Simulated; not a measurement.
Cost and result by functional for the adsorption energy of NH2 on the 1x1 (100) surface of monoclinic ZrO2 (cut with top plane 2 O), one in a 1x1 cell, started at the site 'hollow O-O-O', in the program (plane waves, PAW). Single points on the PBE structure, on one kind of machine; costs are rough ratios of the slab run's core time (references not counted) to the cheapest single point. r2SCAN's cost holds its higher cutoff (500 against 420 eV). Differences are taken against r2SCAN for comparison alone: no measured value is at hand, so the table doesn't rank accuracy. The points keep PBE's geometry, so the relaxation of a polaron and the settling of charge on one site are left out.

Host crystal: monoclinic ZrO2, with a band gap (PBE, scalar-relativistic without spin-orbit coupling).

Set-up: 27 atoms, 9.4 Å thick at the start under the adsorbate (thin: gaps and levels are the slab's own); mesh 4x4x1; 0.01 eV smearing; dipole correction on; 12 atoms held, the rest relaxed; no symmetry held; spin-polarised, ending with about 1.0 μB a cell; orders that need a larger cell were not tried, no spin-orbit, no U, no dispersion correction. At the end it is bonded to Zr. In PBE it is, or lies within 0.03 eV of, the lowest of the starts that converged. These notes are the PBE run's. r2SCAN: The program's check for a lower electronic state was not made. Adsorption energies are against NH3(g) − ½ H2(g). A negative adsorption energy means that the adsorbate is more stable on the surface than in its reference.

```csv
functional,relative cost,adsorption energy (eV),less r2SCAN (eV)
RPBE,1,1.53,0.44
r2SCAN,1,1.09,0.00
PBE (the relaxed run's value),–,1.38,0.30
```

The values span 0.44 eV, while the single points' costs differ by a factor of roughly 1. Differences are of unrounded values.

The program is a quantum-chemistry and plane-wave code.
